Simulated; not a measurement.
A set of related cells and their band gap.

Cell A: TiO2 (rutile, P4₂/mnm), 6 atoms in the cell; spin state with PBE: run without spin, k-point mesh 12×8×8 on the run's own vectors.
```
CELL_PARAMETERS angstrom
      0.00000     0.00000     2.96367
      4.64356     0.00000     0.00000
      0.00000     4.64356     0.00000
ATOMIC_POSITIONS crystal
  Ti 0.00000 0.50000 0.50000
  Ti 0.50000 0.00000 0.00000
  O  0.50000 0.69488 0.69488
  O  0.50000 0.30512 0.30512
  O  0.00000 0.80512 0.19488
  O  0.00000 0.19488 0.80512
```

Cell B: In2O3 (bixbyite, Ia-3), 40 atoms in the cell, k-point mesh 5×5×5 on the run's own vectors.
In₂O₃ has the cubic space group Ia-3 (No. 206), the bixbyite structure, Pearson symbol cI80. Conventional cell: a = b = c = 10.285 Å, α = β = γ = 90.00°. In1 on 24d is coordinated by 6 O at 2.164–2.256 Å. In2 on 8b is coordinated by 6 O at 2.211 Å (octahedral). O on 48e is surrounded by 4 In at 2.164–2.256 Å. (Neighbours: up to the widest gap in distance over summed covalent radii, below 1.35, at either atom; cation-cation and far metal-metal contacts left out.)
(The calculation used a cell of 40 atoms; values per cell refer to that cell.)

Cell C: SnO2 (rutile, P4₂/mnm), 6 atoms in the cell, k-point mesh 10×8×8 on the run's own vectors.
```
CELL_PARAMETERS angstrom
      0.00000     0.00000     3.23799
      4.82746     0.00000     0.00000
      0.00000     4.82746     0.00000
ATOMIC_POSITIONS crystal
  Sn 0.50000 0.50000 0.50000
  Sn 0.00000 0.00000 0.00000
  O  0.50000 0.19340 0.80660
  O  0.50000 0.80660 0.19340
  O  0.00000 0.69340 0.69340
  O  0.00000 0.30660 0.30660
```

Cell D: ZrO2 (P2₁/c), 12 atoms in the cell, k-point mesh 8×8×6 on the run's own vectors.
```
CELL_PARAMETERS angstrom
      5.18929     0.00000    -0.01175
      0.00000     5.24172     0.00000
     -0.89184     0.00000     5.30464
ATOMIC_POSITIONS crystal
  Zr 0.72429 0.95615 0.78985
  Zr 0.27571 0.04385 0.21015
  Zr 0.27571 0.45615 0.71015
  Zr 0.72429 0.54385 0.28985
  O  0.06488 0.17384 0.85018
  O  0.93512 0.82616 0.14982
  O  0.93512 0.67384 0.64982
  O  0.06488 0.32616 0.35018
  O  0.54892 0.25674 0.02471
  O  0.45108 0.74326 0.97529
  O  0.45108 0.75674 0.47529
  O  0.54892 0.24326 0.52471
```

Cell E: ZnO (wurtzite, P6₃mc), 4 atoms in the cell, k-point mesh 12×12×8 on the run's own vectors.
```cif
data_O2Zn2
_chemical_formula_sum 'Zn2 O2'
_space_group_name_H-M_alt 'P 1'
_space_group_IT_number 1
_cell_length_a 3.27991
_cell_length_b 3.27991
_cell_length_c 5.29421
_cell_angle_alpha 90.000
_cell_angle_beta 90.000
_cell_angle_gamma 120.000
loop_
_space_group_symop_operation_xyz
  'x, y, z'
loop_
_atom_site_label
_atom_site_type_symbol
_atom_site_fract_x
_atom_site_fract_y
_atom_site_fract_z
_atom_site_occupancy
Zn1 Zn 0.66667 0.33333 0.50062 1
Zn2 Zn 0.33333 0.66667 0.00062 1
O1 O 0.66667 0.33333 0.87969 1
O2 O 0.33333 0.66667 0.37969 1
```

Computed with an electronic-structure code (plane waves, PAW), its PAW set soft_1, cutoff 420 eV, 500 eV for r2SCAN. The structures are at rest with PBE; other levels are single points on them. HSE06 runs on coarser k-point meshes, which give the PBE gaps of the finer ones within 0.03 eV. Neutral cells; Fermi-Dirac smearing of at most 0.05 eV in the solids, energies taken to zero width. The lattices are those relaxed with PBE, so at other levels the solids can be strained, which adds to the spread. Larger cells are relaxed from a start prepared with the learned potential CHGNet, on a coarser mesh till forces fall under 0.03 eV/Å, which some starts already meet. No structure search was made; lower ones may exist. The runs are scalar-relativistic, without spin-orbit coupling. A dispersion term ran beside these levels; it doesn't touch the electrons. Gaps are highest filled to lowest empty Kohn-Sham level on the run's k-point mesh, states of defects and surfaces included; edges off the mesh make the true gap smaller, and under 0.08 eV counts as none; a gap is called direct where the least direct separation is within 0.02 eV of it.

Question: Predict the band gap (eV) of each cell with HSE06.

Answer: 
| cell | HSE06 |
|---|---|
| A | 3.34 |
| B | 2.36 |
| C | 2.38 |
| D | 5.20 |
| E | 2.42 |

With HSE06 the value is lowest for B and highest for D.

Question: Does the picture change with the functional?

Answer: 
| system | PBE | r2SCAN |
|---|---|---|
| A | 1.86 (direct) | 2.19 (direct) |
| B | 0.94 | 1.45 |
| C | 0.68 (direct) | 1.34 (direct) |
| D | 3.66 (indirect) | 4.14 (indirect) |
| E | 0.74 (direct) | 1.17 (direct) |

With PBE the value is lowest for C and highest for D. With r2SCAN the value is lowest for E and highest for D.

The program is a first-principles code.
